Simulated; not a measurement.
Given:

Host crystal: rock-salt TiC, a metal or without a clear band gap (PBE).

End structure of F on the 1x1 (100) surface of rock-salt TiC (cut with top plane C + Ti), one in a 2x2 cell, started at the site 'bridge C-Ti (span 2.2 Å)':

```xyz
33
Lattice="6.1278 0.0000 0.0000 0.0000 6.1278 0.0000 0.0000 0.0000 25.5000" Properties=species:S:1:pos:R:3 pbc="T T T"
C      0.0000     0.0000     9.4610
C      0.0000     3.0639     9.4610
C      3.0639     0.0000     9.4610
C      3.0639     3.0639     9.4610
Ti     1.5320     1.5320     9.5815
Ti     1.5320     4.5959     9.5815
Ti     4.5959     1.5320     9.5815
Ti     4.5959     4.5959     9.5815
C      1.5320     1.5320    11.6665
C      1.5320     4.5959    11.6665
C      4.5959     1.5320    11.6665
C      4.5959     4.5959    11.6665
Ti     0.0000     0.0000    11.6842
Ti     0.0000     3.0639    11.6842
Ti     3.0639     0.0000    11.6842
Ti     3.0639     3.0639    11.6842
C     -0.0003    -0.0003    13.8004
C     -0.0003     3.0637    13.8436
C      3.0637    -0.0003    13.8436
C      3.0636     3.0636    13.8156
Ti     1.5175     1.5175    13.8362
Ti     1.5174     4.6099    13.8362
Ti     4.6099     1.5174    13.8362
Ti     4.6099     4.6099    13.8362
C      1.5499     1.5499    16.0204
C      1.5501     4.5770    16.0201
C      4.5770     1.5501    16.0201
C      4.5769     4.5769    16.0198
Ti    -0.0005    -0.0005    16.2442
Ti    -0.0004     3.0635    15.9268
Ti     3.0635    -0.0004    15.9268
Ti     3.0635     3.0635    15.9117
F     -0.0025    -0.0025    18.0526
```

Model: 33-atom slab, 6.6 Å thick at the start under the adsorbate (thin: gaps and levels are the slab's own), 5x5x1 mesh, Fermi-Dirac 0.1 eV, dipole correction, single point; on the structure that PBE left under its start's symmetry; no spin, no spin-orbit, no U, no dispersion correction. At the end it is bonded to Ti. In PBE it is, or lies within 0.03 eV of, the lowest of the starts that converged; the order may differ at this level.

A negative adsorption energy means that the adsorbate is more stable on the surface than in its reference.

Predict the work function of the top face from the program with r2SCAN, at the PBE geometry.

6.28 eV

What is the computed change of the work function (r2SCAN, at the PBE geometry)?

1.77 eV

Give the adsorption energy against ½ F2(g) at the same level at the level r2SCAN, at the PBE geometry.

-3.08 eV

Give the change of the step from the bottom to the top vacuum level, against the clean slab at the level r2SCAN, at the PBE geometry.

1.69 eV
